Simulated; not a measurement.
Base system: ZnF₂ in the rutile structure (space group P4_2/mnm, No. 136; a = 4.717 Å, c = 3.129 Å). Axes: x, y, z lie along a, b, c of the conventional cell.

Method: PBEsol, PAW, cutoff 420 eV, scalar-relativistic without spin-orbit coupling.

It is then changed as follows: uniaxial strain ε_xx = −2.40 %, all other strain components held at zero; the atoms relax in the strained cell.

Problem. Predict the stress tensor and what it implies for the stiffness.

Solution. Stress of the strained cell less that of the base (GPa, compression positive):
```
   2.92    0.00    0.00
   0.00    2.50    0.00
   0.00    0.00    2.23
```

Then −Δσ_ii/ε with ε = -0.0240 gives secant stiffness values (nonlinear terms included at this strain): C11 ≈ 122 GPa, C12 ≈ 104 GPa and C13 ≈ 93 GPa.

Stability against distortions was not tested.
